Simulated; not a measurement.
# CaHCl (P4/nmm, No. 129, 6 atoms in the cell; start mp-23859)

Method: PBEsol (PAW).

Numerical settings: plane-wave cutoff 500 eV, 10×10×6 k mesh (along the axes of the cell as run), Fermi–Dirac smearing 0.05 eV, scalar-relativistic PAW data made under PBE.

Cell (relaxed at this level):

```cif
data_H2Ca2Cl2
_chemical_formula_sum 'Ca2 H2 Cl2'
_space_group_name_H-M_alt 'P4/nmm :1'
_space_group_IT_number 129
_space_group_name_Hall 'P 4ab 2ab -1ab'
_cell_length_a 3.77397
_cell_length_b 3.77397
_cell_length_c 6.75387
_cell_angle_alpha 90.000
_cell_angle_beta 90.000
_cell_angle_gamma 90.000
loop_
_space_group_symop_operation_xyz
  'x, y, z'
  '-y+1/2, x+1/2, z'
  '-x, -y, z'
  'y+1/2, -x+1/2, z'
  'x+1/2, -y+1/2, -z'
  '-y, -x, -z'
  '-x+1/2, y+1/2, -z'
  'y, x, -z'
  '-x+1/2, -y+1/2, -z'
  'y, -x, -z'
  'x+1/2, y+1/2, -z'
  '-y, x, -z'
  '-x, y, z'
  'y+1/2, x+1/2, z'
  'x, -y, z'
  '-y+1/2, -x+1/2, z'
loop_
_atom_site_label
_atom_site_type_symbol
_atom_site_symmetry_multiplicity
_atom_site_Wyckoff_symbol
_atom_site_fract_x
_atom_site_fract_y
_atom_site_fract_z
_atom_site_occupancy
Ca1 Ca 2 c 0.50000 0.00000 0.19361 1
H1 H 2 a 0.00000 0.00000 0.00000 1
Cl1 Cl 2 c 0.00000 0.50000 0.34794 1
```

band gap: 3.61 eV (on the SCF k mesh)

Note: the relaxation could not lower the start's symmetry, so the cell can be a saddle point above a distorted one.

Computed values are for the static lattice.

A start named mp-… is a Materials Project structure, which need not be a measured phase.
